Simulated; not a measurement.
# Si: x(Ge) = 0.25, 8 atoms, Cmcm

Take Si in the diamond structure (space group Fd-3m, No. 227; a = 5.4443 Å) as the base.

The other end (x = 1) is Ge in the diamond structure (space group Fd-3m, No. 227): 22.84 Å³/atom, gap 0.36 eV.

The change: Ge replaces 25.0 % of the Si, ordered in a cell of 8 atoms (starting symmetry Cmcm) and fully relaxed.

All numbers come from r2SCAN (PAW; 500 eV plane waves; spin-orbit coupling left out). k-mesh 5×5×9 (Γ-centred); smearing 0.05 eV (Fermi–Dirac), for the changed cell.

- Density = 3.14 g/cm³ (base 2.31 g/cm³)
- Shortest interatomic distance = 2.364 Å (base 2.357 Å)
- Band gap = 0.67 eV (base 0.78 eV)
- Gap character (in this cell's own zone, which can be folded) = indirect, Γ → k = (0.200, -0.200, 0) in the run's primitive reciprocal basis (a point of the k-mesh; the true minimum can lie between mesh points, which would make the gap slightly smaller)
- Electron mass = 0.19 mₑ along a, 0.99 mₑ along b, 0.18 mₑ along c (off the special points) (base 0.91 mₑ along k, 0.19 mₑ across (off the special points))
- Valence-band top at Γ (three highest levels, from the VBM) = 0.00, -0.07, -0.07 eV (base 0.00, 0.00, 0.00 eV)
- Mixing energy = +9 meV/atom
- Deviation of the volume from the linear (Vegard-type) interpolation = -0.4 %

Final structure:

```yaml
crystal:
  lattice:
    - [3.88697, -5.49464, 0.00000]
    - [3.88697, 5.49464, 0.00000]
    - [0.00000, 0.00000, 3.88552]
  atoms:
    - { symbol: Si, position: [0.06395, 0.44148, 0.25000] }
    - { symbol: Ge, position: [0.06540, 0.93460, 0.75000] }
    - { symbol: Si, position: [0.56244, 0.43756, 0.75000] }
    - { symbol: Si, position: [0.55852, 0.93605, 0.25000] }
    - { symbol: Si, position: [0.93605, 0.55852, 0.75000] }
    - { symbol: Ge, position: [0.93460, 0.06540, 0.25000] }
    - { symbol: Si, position: [0.43756, 0.56244, 0.25000] }
    - { symbol: Si, position: [0.44148, 0.06395, 0.75000] }
```

These are small ordered cells, not random alloys; other orderings at the same x differ. Masses are band curvatures over ±0.01 Å⁻¹ around the edge. Along k means along the line from Γ to the band edge. Whether these cells are dynamically stable was not tested. The real Ge has an indirect gap at ambient pressure; r2SCAN orders its close-lying valleys differently. k-point labels follow each cell's own Brillouin zone.
